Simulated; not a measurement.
A calculation on SnS (Cmcm, No. 63; start mp-1379; neither the room-temperature Pnma phase nor the measured high-temperature Cmcm phase, but a different, looser atomic arrangement in the same space group as the latter) returned equilibrium volume per atom 27.93 Å³/atom, formation enthalpy -0.360 eV/atom.

### Question
Which level of theory produced these numbers?
(A) LDA
(B) PBEsol
(C) PBE-D3(BJ)
(D) PBE

### Answer
A, LDA

The others give: PBE-D3(BJ) 29.44 Å³/atom, -0.388 eV/atom; PBE 33.52 Å³/atom, -0.415 eV/atom; PBEsol 29.48 Å³/atom, -0.367 eV/atom.

Unless a cell is named, each level is at its own relaxed cell (LDA 27.93, PBE 33.52, PBE-D3(BJ) 29.44, PBEsol 29.48 Å³/atom).

Caveats: the relaxation could not lower the start's symmetry, so the cell can be a saddle point above a distorted one (PBE-D3(BJ), PBE, PBEsol, LDA). The program's density-functional and Hartree–Fock values are scalar-relativistic unless marked +SOC, with PAW data made under PBE.

A start named mp-… is a Materials Project structure, which can be a computed phase never made.
